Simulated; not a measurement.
Starting geometry of a relaxation of a model of amorphous Si36O74 on silicon (001), as a relaxation without the moments of this run left it. It is a model cell: composition and starting density were chosen by hand.

```
CELL_PARAMETERS angstrom
     11.60362     0.00000     0.00000
      0.00000    11.60362     0.00000
      0.00000     0.00000    25.11461
ATOMIC_POSITIONS crystal
  Si 0.17860 0.09213 0.02282
  Si 0.17657 0.30059 0.02569
  Si 0.15714 0.66346 0.00588
  Si 0.46786 0.98653 0.99717
  Si 0.52721 0.36032 0.00932
  Si 0.54222 0.62717 0.02370
  Si 0.80684 0.95398 0.99036
  Si 0.84766 0.27349 0.00810
  Si 0.83136 0.68919 0.01340
  Si 0.01384 0.01126 0.06002
  Si 0.99855 0.33773 0.06611
  Si 0.00044 0.67554 0.06416
  Si 0.33391 0.01114 0.06621
  Si 0.35500 0.33650 0.06469
  Si 0.31424 0.67868 0.06459
  Si 0.68716 0.98487 0.06577
  Si 0.68877 0.32528 0.06326
  Si 0.69157 0.66555 0.07867
  Si 0.99675 0.16987 0.11934
  Si 0.00040 0.50727 0.11779
  Si 0.00746 0.84357 0.11684
  Si 0.34827 0.17281 0.12137
  Si 0.33814 0.50620 0.11621
  Si 0.33079 0.84252 0.11962
  Si 0.66935 0.15877 0.11666
  Si 0.67051 0.48640 0.12129
  Si 0.67611 0.83420 0.12840
  Si 0.17079 0.16640 0.17107
  Si 0.17014 0.50375 0.16981
  Si 0.16856 0.83809 0.17476
  Si 0.50825 0.16239 0.17536
  Si 0.50121 0.50142 0.17313
  Si 0.49873 0.83328 0.17494
  Si 0.83328 0.16227 0.17348
  Si 0.83641 0.49809 0.17399
  Si 0.84688 0.83178 0.17636
  Si 0.16860 0.00266 0.22914
  Si 0.16773 0.33589 0.22329
  Si 0.17636 0.66631 0.22546
  Si 0.49949 0.99786 0.23021
  Si 0.50252 0.33165 0.22590
  Si 0.49963 0.66524 0.22876
  Si 0.83629 0.99794 0.22900
  Si 0.83562 0.33012 0.22625
  Si 0.83540 0.66301 0.22796
  Si 0.00121 0.99340 0.28319
  Si 0.00355 0.33081 0.27867
  Si 0.00763 0.65343 0.27512
  Si 0.33263 0.99364 0.28507
  Si 0.33375 0.33249 0.27757
  Si 0.33542 0.66125 0.28521
  Si 0.66826 0.99956 0.28188
  Si 0.66790 0.33207 0.27919
  Si 0.66594 0.66873 0.28205
  Si 0.99722 0.16541 0.33335
  Si 0.00848 0.49683 0.33301
  Si 0.00002 0.81270 0.32984
  Si 0.32990 0.16843 0.33241
  Si 0.33827 0.48910 0.33798
  Si 0.33300 0.82567 0.34180
  Si 0.66892 0.16669 0.33602
  Si 0.66332 0.49578 0.33258
  Si 0.66124 0.83689 0.33607
  Si 0.16591 0.16033 0.38981
  Si 0.17011 0.46872 0.39163
  Si 0.15586 0.81287 0.38973
  Si 0.49706 0.22051 0.37705
  Si 0.50679 0.49313 0.39348
  Si 0.50099 0.83429 0.39673
  Si 0.83525 0.17243 0.39203
  Si 0.83441 0.50001 0.38096
  Si 0.83383 0.81921 0.38352
  Si 0.09176 0.98235 0.42423
  Si 0.08807 0.31336 0.44110
  Si 0.18786 0.69122 0.46672
  Si 0.45485 0.97051 0.46998
  Si 0.46825 0.33146 0.45295
  Si 0.56440 0.66345 0.44442
  Si 0.88273 0.98887 0.42699
  Si 0.87927 0.34868 0.43907
  Si 0.78084 0.65629 0.43640
  Si 0.10531 0.56964 0.57019
  Si 0.86156 0.51552 0.53188
  Si 0.16685 0.06607 0.89844
  Si 0.31297 0.43323 0.63003
  Si 0.72867 0.63018 0.62963
  Si 0.17120 0.33880 0.69320
  Si 0.86915 0.48560 0.93202
  Si 0.48255 0.54541 0.66823
  Si 0.57693 0.16967 0.72445
  Si 0.24774 0.04292 0.47160
  Si 0.54239 0.73607 0.83078
  Si 0.74439 0.56722 0.82611
  Si 0.42076 0.18340 0.61940
  Si 0.59935 0.17184 0.52330
  Si 0.83925 0.87957 0.63469
  Si 0.81752 0.07535 0.71866
  Si 0.32160 0.82356 0.64358
  Si 0.14443 0.49907 0.94889
  Si 0.04056 0.21093 0.66472
  Si 0.89182 0.60090 0.73146
  Si 0.41304 0.75560 0.52933
  Si 0.54453 0.18999 0.91714
  Si 0.16379 0.81187 0.90021
  Si 0.59451 0.98653 0.81427
  Si 0.72292 0.08900 0.88154
  Si 0.56715 0.41452 0.76352
  Si 0.03153 0.41640 0.78314
  Si 0.17123 0.05671 0.75526
  Si 0.97878 0.17312 0.83558
  Si 0.08843 0.17371 0.54107
  Si 0.05602 0.73776 0.66232
  Si 0.83876 0.05383 0.53570
  Si 0.17289 0.59793 0.84303
  Si 0.43099 0.85357 0.88835
  Si 0.34260 0.09743 0.84882
  Si 0.41267 0.60965 0.78119
  O  0.60363 0.84823 0.79993
  O  0.47508 0.18842 0.68109
  O  0.99666 0.49336 0.54829
  O  0.20421 0.09495 0.52957
  O  0.57911 0.29631 0.49365
  O  0.37680 0.32033 0.60415
  O  0.84936 0.63082 0.49378
  O  0.83346 0.35899 0.95318
  O  0.10907 0.29146 0.50641
  O  0.06666 0.52128 0.82189
  O  0.58689 0.61357 0.63529
  O  0.80636 0.81181 0.98212
  O  0.21104 0.06568 0.95958
  O  0.83149 0.97723 0.58843
  O  0.70168 0.15348 0.69653
  O  0.42544 0.70086 0.02106
  O  0.79489 0.59542 0.68473
  O  0.54180 0.31589 0.94665
  O  0.04902 0.09825 0.79103
  O  0.81368 0.58562 0.97009
  O  0.00852 0.49939 0.93190
  O  0.97495 0.83871 0.63762
  O  0.82965 0.39631 0.49862
  O  0.22402 0.53486 0.89678
  O  0.50625 0.10453 0.96663
  O  0.55454 0.44414 0.70010
  O  0.15510 0.38740 0.75384
  O  0.97552 0.30846 0.81536
  O  0.94040 0.98883 0.00330
  O  0.57400 0.93436 0.03144
  O  0.54877 0.07290 0.48148
  O  0.99769 0.69121 0.71825
  O  0.68312 0.46749 0.79036
  O  0.92573 0.14258 0.68043
  O  0.35748 0.73863 0.58880
  O  0.80126 0.94350 0.68925
  O  0.54993 0.05643 0.76270
  O  0.84449 0.13983 0.85555
  O  0.42527 0.63068 0.71574
  O  0.75821 0.76705 0.61878
  O  0.29920 0.81345 0.88202
  O  0.10790 0.71763 0.86020
  O  0.64680 0.65271 0.85278
  O  0.16327 0.18148 0.70322
  O  0.51861 0.67033 0.50886
  O  0.82883 0.64148 0.78690
  O  0.18356 0.36914 0.96654
  O  0.53561 0.16540 0.58016
  O  0.08527 0.19020 0.60424
  O  0.45664 0.47647 0.79355
  O  0.12723 0.67158 0.52552
  O  0.57260 0.27584 0.76838
  O  0.75774 0.00494 0.93286
  O  0.82538 0.96359 0.48618
  O  0.81754 0.50544 0.87274
  O  0.44621 0.97733 0.84912
  O  0.44977 0.88983 0.94985
  O  0.22224 0.49512 0.58614
  O  0.96348 0.11745 0.52553
  O  0.27773 0.61928 0.80043
  O  0.52510 0.50349 0.99680
  O  0.28994 0.12078 0.79032
  O  0.10922 0.93782 0.88795
  O  0.06442 0.16182 0.88871
  O  0.43791 0.19081 0.87231
  O  0.77706 0.54275 0.58277
  O  0.19074 0.78061 0.66370
  O  0.19013 0.56397 0.43981
  O  0.73717 0.15030 0.53208
  O  0.05423 0.62436 0.62448
  O  0.15206 0.77519 0.96283
  O  0.45661 0.89006 0.52447
  O  0.94035 0.46868 0.73974
  O  0.31563 0.74078 0.48221
```

Method: PBE, scalar-relativistic without spin-orbit coupling (plane waves to 420 eV, PAW). Sampling: the zone centre alone; Fermi-Dirac width 0.01 eV; collinear spin, started from moments on atoms (at the end a net moment of 2.0 μB). The cell may change along c alone.

Bonds are counted up to Si-Si 2.60 Å, Si-O 2.08 Å, O-O 1.58 Å. Two cations that share two anions don't count as bonded, nor two that share one unless they lie closer than Si-Si 2.38 Å.

**Question.** What does the relaxation do?

**Answer.** The energy falls by 8 meV/atom in 30 steps, and the largest force component goes from 0.83 to 0.019 eV/Å. Self-consistency was reached. The volume changes by -0.2 %, to 3374.4 Å³ (the energy change holds a step of up to some meV/atom where a fresh plane-wave basis is taken at the new cell). Stress components of up to 1.1 GPa stay. Mean coordination at one set of cut-offs (metal atoms count anions alone where O, N, F or Cl are present; crystal and film together): Si 3.91 to 3.92, O 2.03 to 2.01.

**Question.** How do the atoms move (Å, apart from the cell's own change and a common shift)?

**Answer.** 
```tsv
atom	dx	dy	dz
Si105	0.97	0.09	-0.47
O173	-0.52	-0.06	-0.04
O166	-0.41	-0.17	0.07
O158	0.11	-0.25	0.35
O151	-0.06	-0.21	0.36
O118	0.35	0.10	-0.07
Si97	-0.23	-0.21	-0.07
Si92	0.12	0.24	-0.10
O174	0.25	0.08	-0.12
Si100	-0.18	-0.12	0.12
O127	0.08	0.18	-0.14
O154	0.17	0.07	0.15
O145	0.11	0.15	0.14
O121	-0.11	-0.07	0.18
Si110	0.07	0.15	0.12
Si117	0.07	0.18	-0.06
O153	-0.10	-0.14	-0.11
O177	0.09	0.17	0.00
O155	0.06	0.18	0.01
O180	0.17	0.04	0.00
Si111	-0.13	-0.08	0.07
O167	0.03	0.16	-0.03
O179	-0.07	0.15	0.00
O188	-0.14	0.04	0.07
Si87	-0.14	-0.05	-0.05
Si96	-0.02	-0.10	-0.12
O136	-0.03	0.13	0.08
O176	-0.09	-0.05	-0.11
O157	-0.02	-0.08	-0.12
Si91	-0.01	0.09	0.11
O171	-0.13	-0.01	-0.06
O181	-0.01	0.05	0.14
O170	0.13	0.04	0.00
O126	-0.06	-0.07	0.10
Si114	0.08	0.11	-0.02
O122	-0.10	-0.03	0.09
Si109	-0.03	0.05	0.12
O156	-0.03	0.07	-0.09
Si76	-0.08	-0.05	0.07
Si104	0.07	0.02	0.09
Si115	-0.03	0.08	-0.08
O165	-0.07	-0.08	0.05
Si106	0.11	0.00	-0.03
Si84	0.05	0.08	0.05
Si113	-0.08	-0.03	-0.06
O150	0.01	0.09	-0.06
O160	-0.02	0.10	-0.03
O183	-0.02	-0.10	0.01
O152	0.01	-0.10	0.03
O142	0.05	0.08	0.05
Si90	-0.02	0.04	0.10
O135	0.06	0.01	-0.08
Si107	-0.01	0.10	-0.01
Si108	0.03	0.10	0.01
Si4	0.08	0.01	-0.06
Si94	0.03	0.04	0.09
O159	0.06	0.08	0.03
O119	-0.03	-0.04	0.09
O169	-0.01	0.10	0.00
O189	0.00	-0.07	0.07
O161	-0.08	-0.03	-0.05
O123	-0.06	-0.05	0.05
O138	0.01	0.02	-0.09
O186	-0.08	-0.03	0.05
O148	-0.07	-0.04	0.05
O139	-0.02	-0.05	-0.07
Si74	-0.02	-0.05	0.07
Si93	-0.02	0.09	-0.01
Si85	-0.09	-0.02	-0.01
Si95	-0.07	-0.04	0.03
Si77	-0.08	-0.03	0.04
Si73	0.01	0.00	0.09
Si5	0.03	0.00	-0.08
Si86	-0.03	-0.07	-0.04
O175	-0.03	-0.04	-0.07
O128	-0.03	-0.04	-0.07
Si13	0.07	-0.03	-0.03
Si102	0.01	-0.07	0.03
Si7	0.07	0.03	0.01
O144	-0.04	0.00	-0.07
O146	0.07	0.02	0.02
O191	0.01	-0.07	0.03
O130	0.05	0.01	0.05
O163	0.00	0.07	-0.01
Si116	-0.06	0.04	-0.01
Si6	-0.01	0.01	-0.07
O172	-0.04	0.05	-0.02
Si89	-0.05	0.01	-0.04
O143	-0.06	0.02	-0.03
Si1	0.05	0.01	0.04
Si65	-0.01	-0.05	0.05
Si83	-0.03	-0.06	-0.02
O140	-0.04	-0.05	-0.01
Si103	0.04	-0.02	-0.05
Si64	-0.04	-0.03	0.04
O124	-0.05	-0.04	0.02
O162	0.01	-0.06	0.01
O129	0.05	0.03	0.02
O131	-0.02	-0.04	-0.05
O187	0.00	-0.06	0.00
O182	0.03	-0.05	-0.02
Si10	0.05	-0.01	0.03
Si14	0.03	0.00	-0.05
Si67	0.00	-0.03	0.05
O141	0.01	-0.01	-0.06
O178	0.02	0.01	-0.06
Si99	0.00	0.02	-0.05
Si22	0.04	-0.01	-0.04
O133	-0.01	0.01	-0.05
Si112	-0.02	-0.04	-0.03
Si82	-0.03	-0.02	-0.04
Si58	-0.02	-0.01	0.05
O147	0.05	0.02	0.00
Si98	-0.02	-0.04	-0.03
O120	-0.02	-0.03	-0.03
Si16	0.05	0.02	0.00
O149	-0.03	0.01	-0.03
Si88	0.01	0.03	-0.03
O137	0.04	0.03	-0.01
O185	-0.03	-0.02	0.03
O125	0.02	0.03	-0.02
O190	-0.04	0.02	0.02
Si68	-0.01	-0.04	0.00
Si78	-0.01	-0.04	0.00
Si80	0.00	-0.04	-0.01
Si70	0.01	-0.03	-0.03
O134	-0.04	0.01	-0.01
Si66	0.00	0.02	0.03
Si18	-0.02	0.01	-0.03
O184	-0.03	-0.02	-0.02
Si28	0.03	-0.01	-0.02
Si12	0.00	-0.02	0.03
Si23	0.01	-0.01	-0.03
Si101	-0.03	0.02	-0.01
Si69	-0.01	-0.02	0.03
Si8	0.01	0.02	-0.03
Si24	0.03	-0.02	-0.02
O168	-0.03	0.01	0.00
Si30	0.03	-0.01	0.00
Si15	0.00	-0.01	-0.03
Si17	0.01	0.01	-0.03
Si21	0.02	-0.01	0.02
Si79	0.00	-0.03	-0.01
Si81	-0.01	-0.03	-0.01
Si55	0.02	0.01	-0.02
O164	-0.01	0.03	-0.01
O132	-0.02	0.02	0.01
Si56	0.01	-0.03	0.01
Si59	-0.02	-0.01	0.02
Si71	0.00	-0.03	0.00
Si72	0.00	-0.03	-0.01
Si3	-0.03	0.00	0.00
Si25	0.02	0.02	-0.01
Si29	0.02	-0.02	-0.01
Si47	-0.01	-0.01	-0.03
Si26	-0.01	0.01	-0.02
Si48	0.02	-0.01	0.01
Si2	0.01	0.02	-0.01
Si20	0.00	-0.02	0.02
Si39	0.02	-0.02	0.00
Si9	0.02	0.02	0.01
Si38	0.01	-0.02	-0.01
Si50	0.00	-0.01	0.02
Si63	-0.01	-0.01	0.02
Si45	0.01	-0.01	0.01
Si31	0.02	0.00	-0.01
Si19	0.02	0.00	0.00
Si57	0.02	0.00	0.01
Si33	0.02	-0.01	0.00
Si36	0.01	-0.02	0.01
Si27	0.02	0.00	-0.01
Si44	-0.01	0.00	-0.01
Si62	0.00	-0.02	0.01
Si61	-0.01	-0.01	0.01
Si54	0.01	-0.01	0.01
Si35	-0.02	0.00	-0.01
Si51	0.00	-0.01	0.01
Si37	0.01	-0.01	0.00
Si49	0.01	0.00	0.01
Si42	0.01	-0.01	0.00
Si52	-0.01	-0.01	0.01
Si11	0.01	-0.01	-0.01
Si60	0.00	-0.01	0.01
Si34	0.01	0.00	0.00
Si46	0.01	0.00	-0.01
Si53	-0.01	-0.01	0.00
Si41	-0.01	0.00	0.00
Si75	-0.01	-0.01	0.00
Si32	0.00	0.00	-0.01
Si43	0.00	-0.01	0.00
Si40	0.00	0.00	0.00
```
